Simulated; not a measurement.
Base system: MoTe2 in the 2H-MoS2 type structure (space group P6_3/mmc, No. 194; a = 3.497 Å, c = 13.697 Å; layered, stacked along the Cartesian z axis). Axes: x lies along a and z along c of the hexagonal cell.

Structures relaxed with Kohn–Sham DFT with the PBE-D3(BJ) functional, run with PAW and 420 eV plane waves, without spin-orbit coupling, earlier PAW set.

Base:

Simulated powder pattern, Cu Kα, λ = 1.54184 Å (kinematic, ideal powder, no thermal factors, no anomalous dispersion; the 8 strongest lines at most, above 2 %, up to 2θ = 90°):

```json
[
 {"2θ (°)": "12.93", "I/Imax (%)": "17", "hkl": "(002)"},
 {"2θ (°)": "29.50", "I/Imax (%)": "38", "hkl": "(100)"},
 {"2θ (°)": "35.57", "I/Imax (%)": "100", "hkl": "(103)"},
 {"2θ (°)": "44.60", "I/Imax (%)": "31", "hkl": "(105)"},
 {"2θ (°)": "52.33", "I/Imax (%)": "29", "hkl": "(110)"},
 {"2θ (°)": "64.88", "I/Imax (%)": "17", "hkl": "(203)"},
 {"2θ (°)": "78.13", "I/Imax (%)": "16", "hkl": "(118)"},
 {"2θ (°)": "87.96", "I/Imax (%)": "15", "hkl": "(213)"}
]
```

Perturbation: the symmetric strain tensor [0.0070 0.0143 -0.0072; 0.0143 -0.0158 -0.0279; -0.0072 -0.0279 0.0075], atoms relaxed at fixed cell.

After the change:

Simulated powder pattern, Cu Kα, λ = 1.54184 Å (kinematic, ideal powder, no thermal factors, no anomalous dispersion; the 8 strongest lines at most, above 2 %, up to 2θ = 90°):

```
2θ (°)  d (Å)  I/Imax (%)       hkl
------  -----  ----------  --------
12.85   6.891          96     (002)
30.03   2.976          76     (010)
34.50   2.600          85  (1 0 -3)
35.00   2.564          66  (0 1 -3)
35.52   2.527          84  (1 -1 3)
35.84   2.505         100     (103)
36.09   2.489          91  (-1 1 3)
36.89   2.437          85     (013)
```

The indices refer to the base's conventional cell; one index is shown for lines that coincide. The space group is now P-1 (No. 2).

Stability against distortions was not tested. The D3 term's C6 switches between coordination references near this geometry, which can add small steps to energies.
